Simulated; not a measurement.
## What biaxial strain +2.59 %, plane normal [001], relaxed out of plane does to TiB2

The parent structure is TiB2 (space group P6/mmm, No. 191; a = 3.017 Å, c = 3.185 Å). Axes: x lies along a and z along c of the hexagonal cell.

The change: biaxial strain +2.59 %, plane normal [001], relaxed out of plane (Cartesian); in-plane vectors clamped, the third vector and the atoms free.

All numbers come from PBEsol (PAW; 420 eV plane waves; no SOC), earlier PAW set. Γ-centred 13×13×10 mesh, Fermi–Dirac width 0.05 eV.

```tsv
quantity	base	changed	shift
volume per atom	8.37 Å³	8.71 Å³	+0.34 Å³
pressure (mean of the normal stresses, compression positive)	0.0 GPa	-10.9 GPa	-10.9 GPa
band gap	zero	zero	–
out-of-plane strain (rough)	–	-1.18 %	–
mean in-plane stress (compression positive) (rough)	–	-16.3 GPa	–
```

A case with no gap was solved on a k-mesh chosen for an insulator, which is coarse for it. Without a gap, meshes like the base's 13×13×10 leave anisotropic stresses uncertain by several tenths of a GPa, and small strain energies with them. Whether these cells are dynamically stable was not tested. All final runs are without spin polarisation.
